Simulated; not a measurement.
A dielectric-response calculation of RbCl in its high-pressure CsCl-type phase, not the ambient rock salt (Pm-3m, 2 atoms in the cell), with the program.

Method of the run: LDA (PW92), default PAW files made with PBE (plane waves).

```
CELL_PARAMETERS angstrom
      3.92416     0.00000     0.00000
      0.00000     3.92416     0.00000
      0.00000     0.00000     3.92416
ATOMIC_POSITIONS crystal
  Rb 0.00000 0.00000 0.00000
  Cl 0.50000 0.50000 0.50000
```

Reference input (self-consistent single point, DFT, LDA (PW92), plane waves, default PAW files made with PBE): basis.ecutwfc = 420 eV; kpoints.mp_grid.grid = 6 6 6; hamiltonian.xc = lda; hamiltonian.pseudopotentials = {kind: paw} (the program's default PAW files); scf.occupations.method = fixed. This run's input differs from it in these lines:

Input:
```diff
@@ -10,3 +10,3 @@
 basis:
-  ecutwfc: 420.0
+  ecutwfc: 545.0
 kpoints:
@@ -18,6 +18,3 @@
   occupations: { method: fixed }
-output:
-  forces: true
-  eigenvalues: true
-  stress: true
+dielectric: {}
```

Log, with long lists cut:

```
SCF iter   1: F=—  HF=-4218.711963 eV  |F-HF|=—  |Δ(HF+E_count)|=         —  Δρ=6.29e-3  dr2=2.73e-2  ethr=1.77e-3  ⟨swp⟩=6.6  Hψ=2808  notcnv=0  defer=68
all-band conjugate gradients solve this SCF's bands
preconditioner: auto → none
SCF iter   2: F=—  HF=-4218.704850 eV  |F-HF|=—  |Δ(HF+E_count)|=   7.11e-3  Δρ=2.88e-3  dr2=2.65e-3  ethr=1.71e-4  ⟨swp⟩=2.4  Hψ=1030  notcnv=0  defer=76
SCF iter   3: F=—  HF=-4218.704177 eV  |F-HF|=—  |Δ(HF+E_count)|=   6.73e-4  Δρ=1.21e-3  dr2=4.95e-4  ethr=1.66e-5  ⟨swp⟩=2.1  Hψ=704  notcnv=0  defer=76
SCF iter   4: F=—  HF=-4218.704063 eV  |F-HF|=—  |Δ(HF+E_count)|=   1.14e-4  Δρ=4.84e-5  dr2=5.06e-7  ethr=3.10e-6  ⟨swp⟩=1.0  Hψ=487  notcnv=0  defer=60
SCF iter   5: F=—  HF=-4218.704069 eV  |F-HF|=—  |Δ(HF+E_count)|=   6.14e-6  Δρ=1.05e-5  dr2=2.86e-8  ethr=3.16e-9  ⟨swp⟩=3.1  Hψ=1023  notcnv=0  defer=27
SCF iter   6: F=—  HF=-4218.704069 eV  |F-HF|=—  |Δ(HF+E_count)|=   1.09e-8  Δρ=2.94e-6  dr2=1.85e-9  ethr=1.79e-10  ⟨swp⟩=2.0  Hψ=792  notcnv=0  defer=28
SCF iter   7: F=-4218.704069 eV  HF=-4218.704069 eV  |F-HF|=2.36e-11  |Δ(HF+E_count)|=  5.51e-10  Δρ=2.40e-7  dr2=3.77e-11  ethr=1.00e-12  ⟨swp⟩=4.8  Hψ=2547  notcnv=0
SCF 1 converged in 7 iterations: F = -4218.704069 eV  dr2 = 3.77e-11
DFPT response loops at Γ: preconditioner auto → none (the input reference at scf.mixing.eps_inf says where Resta's filter doesn't serve); β = 0.50 …
── the response to a field inside a basis, on 6×6×6 k-points: an SCF that follows is theirs, and a resumed run solves both again ──
Crystal: 2 atoms, lattice volume = 60.428 Å³
Bands: 9, of which v1, the nominal top of the filled ones, is band 8 counted from 1 (7 counted from 0)
k-points: 10 of 216
Initial density: handed on by an earlier stage of this run
Initial wavefunctions: pseudopotential atomic-orbital guess (no wavefunctions were taken with the density)
Eigensolver: Dense (10 Hₖ)
   [... lines left out ...]
Free energy (F): -4218.704069 eV
Fermi energy:    2.416750 eV
   [... lines left out ...]
         0.00000    0.00000    1.23324
    site 1:
        -1.23324   -0.00000    0.00000
         0.00000   -1.23324    0.00000
         0.00000    0.00000   -1.23324
  Z* charge neutrality: 1.239e-3 e pre-enforcement
  solved inside a basis spanned on kpoints, on 6×6×6 k-points, its susceptibility summed on 10×10×10: ε∞ is read to err by 5.7e-3, Z* by 1.0e-2 e (field_mesh …
```

The ground state converged in 7 iterations. 

Summary of the result:
- Free energy E − TS (on the zero of these files) = -4218.7041 eV
- Top of the valence band (on the code's own zero) = 2.42 eV
- Gap on the k-point mesh = 4.56 eV
- ε∞ at this k-point mesh, which may be far from converged in small-gap cells (xx, yy, zz) = 2.74, 2.74, 2.74
- Born charges at this mesh (mean of the diagonal, e) = Rb 1.23, Cl -1.23

The starting cell comes from a database of computed structures (which also holds hypothetical and non-ambient phases and stackings), without a prior relaxation at this level. Its lattice was rescaled by up to half a per cent.
